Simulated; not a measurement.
A stack in vacuum: 3 layers of InTe, started at antiparallel, shifted by (2/3,1/3) (facing atoms over hollows or bridges; InTe a predicted or substrate-bound sheet, here free).

The numbers are results of PBE+D3(BJ) (plane waves to 420 eV, PAW), not measurements. Spin–orbit coupling is left out; with elements this heavy it can move edges by tenths of an eV. Its k-point mesh 9×9×1, Fermi–Dirac width 0.01 eV. A dipole correction is on.

**Question.** Predict its spacing and gap.

**Answer.** 
- gap between facing atomic planes = 3.02, 3.02 Å
- step of the vacuum level across the stack (top less bottom) = 0.00 eV
- PBE gap over the mesh and listed points off it = 0.71 eV, indirect (lowest direct gap 0.75 eV)
- valence and conduction edges under the vacuum level of the lower face = 4.81 and 4.11 eV
